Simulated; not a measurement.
**(Zn,Mg)(S,Se): Mg6Zn10S3Se13**

A 32-atom cell of (Zn,Mg)(S,Se) started in the zinc blende structure, site fractions Zn 0.625, Mg 0.375, S 0.188, Se 0.812, short-range order -0.07 among the nearest mixed sites of the first mixed sublattice (0 is random, a negative value favours unlike neighbours), space group P1 at the end.

The mixing enthalpy is taken against the end members in the zinc blende type (which need not be the stable form of MgS and MgSe), relaxed in the same cell and mesh, weighted by the products of the site fractions.

Method: PBE (plane waves to 420 eV, PAW). No spin–orbit coupling; PBE gaps are too small against experiment. Its k-point mesh 3×3×3, Fermi–Dirac width 0.01 eV.

- volume per atom: 24.08 Å³
- Se–Zn bonds (within 1.22 times the sum of covalent radii): 2.488 Å on average, from 2.470 to 2.511 (33)
- Mg–Se bonds (within 1.22 times the sum of covalent radii): 2.577 Å on average, from 2.558 to 2.602 (19)
- S–Zn bonds (within 1.22 times the sum of covalent radii): 2.390 Å on average, from 2.373 to 2.399 (7)
- Mg–S bonds (within 1.22 times the sum of covalent radii): 2.473 Å on average, from 2.457 to 2.496 (5)
- mixing enthalpy per site of the first mixed sublattice: 25 meV
- departure of the mean lattice parameter from Vegard's line: under 0.15 %, inside the noise of the relaxations
- PBE gap over the mesh and listed points off it: 1.70 eV

```yaml
crystal:
  lattice:
    - [-5.77051, 5.77355, 5.77086]
    - [5.78337, -5.77138, 5.78154]
    - [5.77046, 5.77133, -5.76868]
  atoms:
    - { symbol: Zn, position: [0.99415, 0.24941, 0.75417] }
    - { symbol: Mg, position: [0.99132, 0.49861, 0.49856] }
    - { symbol: Zn, position: [0.99691, 0.75024, 0.24668] }
    - { symbol: Zn, position: [0.25912, 0.01547, 0.75956] }
    - { symbol: Zn, position: [0.99968, 0.00373, 0.00333] }
    - { symbol: Zn, position: [0.24550, 0.24609, 0.49967] }
    - { symbol: Zn, position: [0.24357, 0.49498, 0.24555] }
    - { symbol: Mg, position: [0.50078, 0.74740, 0.75194] }
    - { symbol: Mg, position: [0.25058, 0.74996, 0.00333] }
    - { symbol: Mg, position: [0.51101, 0.01198, 0.51172] }
    - { symbol: Mg, position: [0.50757, 0.25925, 0.24616] }
    - { symbol: Zn, position: [0.74991, 0.49067, 0.74511] }
    - { symbol: Zn, position: [0.49987, 0.48696, 0.99462] }
    - { symbol: Mg, position: [0.75355, 0.74265, 0.50282] }
    - { symbol: Zn, position: [0.75379, 0.99869, 0.24917] }
    - { symbol: Zn, position: [0.74580, 0.25499, 0.99078] }
    - { symbol: Se, position: [0.25170, 0.49036, 0.99818] }
    - { symbol: Se, position: [0.24827, 0.76037, 0.75011] }
    - { symbol: Se, position: [0.24375, 0.99877, 0.49977] }
    - { symbol: S, position: [0.50540, 0.25129, 0.99317] }
    - { symbol: Se, position: [0.24657, 0.25012, 0.25237] }
    - { symbol: Se, position: [0.49972, 0.48718, 0.74689] }
    - { symbol: Se, position: [0.49356, 0.74282, 0.49210] }
    - { symbol: Se, position: [0.75527, 0.01220, 0.00490] }
    - { symbol: Se, position: [0.51068, 0.00639, 0.25325] }
    - { symbol: S, position: [0.75933, 0.25908, 0.75795] }
    - { symbol: S, position: [0.74783, 0.49617, 0.50720] }
    - { symbol: Se, position: [0.99005, 0.74909, 0.99611] }
    - { symbol: Se, position: [0.74531, 0.74350, 0.24091] }
    - { symbol: Se, position: [0.00688, 0.00764, 0.75916] }
    - { symbol: Se, position: [0.99800, 0.24424, 0.50399] }
    - { symbol: Se, position: [0.99455, 0.49971, 0.24079] }
```
